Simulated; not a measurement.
MgSe under a change: uniaxial strain ε_zz = +1.00 %

The reference is MgSe in the rock salt structure (space group Fm-3m, No. 225; a = 5.450 Å). Axes: x, y, z lie along the cube axes.

It is then changed as follows: the cell is stretched by 1.00 % along z with no lateral relaxation, atoms relaxed at fixed cell.

All numbers come from PBEsol, PAW, 420 eV (spin-orbit coupling left out). Settings: 10×10×10 k-points, 0.05 eV Fermi–Dirac smearing.

| quantity | base | changed | shift |
|---|---|---|---|
| volume per atom | 20.23 Å³ | 20.43 Å³ | +0.20 Å³ |
| shortest interatomic distance | 272.5 pm | 272.5 pm | 0.0 pm |
| energy relative to the base (free energy F) | 0 meV/atom | +0.8 meV/atom | +0.8 meV/atom |
| pressure (mean of the normal stresses, compression positive) | 0.00 GPa | -0.62 GPa | -0.62 GPa |
| band gap | 1.78 eV | 1.71 eV | -0.062 eV |
| gap character | – | indirect, Γ → X | – |
| electron mass | 0.49 mₑ along k, 0.23 mₑ across (at X) | 0.48 mₑ along k, 0.24 mₑ across (at X) | – |
| hole mass | – | 0.15 mₑ along z, 0.79 mₑ across (at Γ) | – |
| valence-band top at Γ (three highest levels, from the VBM) | 0.00, 0.00, 0.00 eV | 0.00, -0.05, -0.05 eV | – |
| valley order (the lowest conduction-band minima on the path, energy above the VBM, named in the base's zone) | X along ⟨100⟩ 1.78 eV; Γ 2.50 eV | X along [100] 1.71 eV; X along [001] 1.76 eV; Γ 2.41 eV | – |
| stress (xx, yy, zz, yz, xz, xy; compression positive) | – | (-0.33, -0.33, -1.19, 0.00, 0.00, 0.00) GPa | – |

Effective masses come from finite differences of ±0.01 Å⁻¹. Along k means along the line from Γ to the band edge. Stability against distortions was not tested. Labels are those of the standard path for the cell's own space group.
